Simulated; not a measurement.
The reference is Zr in the hcp (Mg type) structure (space group P6_3/mmc, No. 194; a = 3.182 Å, c = 5.124 Å; relaxed with 0.1 eV smearing). Axes: x lies along a and z along c of the hexagonal cell.

The values are results of PBEsol, spin-orbit coupling left out, not measurements.

Strains are applied to the cell and any free atomic positions relax.

One change was made to it. Results:

The shortest interatomic distance decreases by 0.1239 bohr, from 5.957 bohr to 5.834 bohr; the energy increases by 8.6 meV/atom.

Task: Name the change that was made.
A. uniaxial strain ε_xx = +1.50 %
B. uniaxial strain ε_xx = +2.50 %
C. uniaxial strain ε_xx = +1.00 %
D. uniaxial strain ε_xx = −3.00 %
E. uniaxial strain ε_xx = −0.50 %

Result: D, uniaxial strain ε_xx = −3.00 %. For comparison, the energy relative to the base in the other runs: uniaxial strain ε_xx = +1.50 % gives +2.1 meV/atom; uniaxial strain ε_xx = −0.50 % gives +0.2 meV/atom; uniaxial strain ε_xx = +1.00 % gives +0.9 meV/atom; uniaxial strain ε_xx = +2.50 % gives +5.7 meV/atom.

Whether these cells are dynamically stable was not tested. The final runs are not spin-polarised.
